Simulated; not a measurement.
Start of a relaxation of bismuthene on bismuthene on bismuthene on bismuthene on bismuthene on bismuthene (facing atoms over hollows or bridges; bismuthene a predicted or substrate-bound sheet, here free):

```yaml
crystal:
  lattice:
    - [4.27875, 0.00000, 0.00000]
    - [-2.13938, 3.70551, 0.00000]
    - [0.00000, 0.00000, 45.19000]
  atoms:
    - { symbol: Bi, position: [0.33333, 0.66667, 0.19916] }
    - { symbol: Bi, position: [0.66667, 0.33333, 0.23766] }
    - { symbol: Bi, position: [0.33333, 0.66667, 0.31179] }
    - { symbol: Bi, position: [0.66667, 0.33333, 0.35030] }
    - { symbol: Bi, position: [0.33333, 0.66667, 0.42443] }
    - { symbol: Bi, position: [0.66667, 0.33333, 0.46293] }
    - { symbol: Bi, position: [0.33333, 0.66667, 0.53707] }
    - { symbol: Bi, position: [0.66667, 0.33333, 0.57557] }
    - { symbol: Bi, position: [0.33333, 0.66667, 0.64970] }
    - { symbol: Bi, position: [0.66667, 0.33333, 0.68821] }
    - { symbol: Bi, position: [0.33333, 0.66667, 0.76234] }
    - { symbol: Bi, position: [0.66667, 0.33333, 0.80084] }
```

Calculation: PBE+D3(BJ) (plane waves to 420 eV, PAW). Scalar-relativistic, without spin–orbit coupling. Its k-point mesh 9×9×1, Fermi–Dirac width 0.01 eV. A dipole correction is on.

Held fixed: the whole cell; free forces relaxed under 0.012 eV/Å.

### Question
What does it relax into, and how much energy is released?

### Answer
The energy falls by 0.375 eV, and the end has space group P-3m1, which the start had and the run cannot lower; the largest move of an atom within the cell is 1.416 Å (Bi2).

```yaml
crystal:
  lattice:
    - [4.27875, 0.00000, 0.00000]
    - [-2.13938, 3.70551, 0.00000]
    - [0.00000, 0.00000, 45.19000]
  atoms:
    - { symbol: Bi, position: [0.33333, 0.66667, 0.22980] }
    - { symbol: Bi, position: [0.66667, 0.33333, 0.26901] }
    - { symbol: Bi, position: [0.33333, 0.66667, 0.33135] }
    - { symbol: Bi, position: [0.66667, 0.33333, 0.37122] }
    - { symbol: Bi, position: [0.33333, 0.66667, 0.43055] }
    - { symbol: Bi, position: [0.66667, 0.33333, 0.47092] }
    - { symbol: Bi, position: [0.33333, 0.66667, 0.52908] }
    - { symbol: Bi, position: [0.66667, 0.33333, 0.56945] }
    - { symbol: Bi, position: [0.33333, 0.66667, 0.62878] }
    - { symbol: Bi, position: [0.66667, 0.33333, 0.66865] }
    - { symbol: Bi, position: [0.33333, 0.66667, 0.73099] }
    - { symbol: Bi, position: [0.66667, 0.33333, 0.77020] }
```
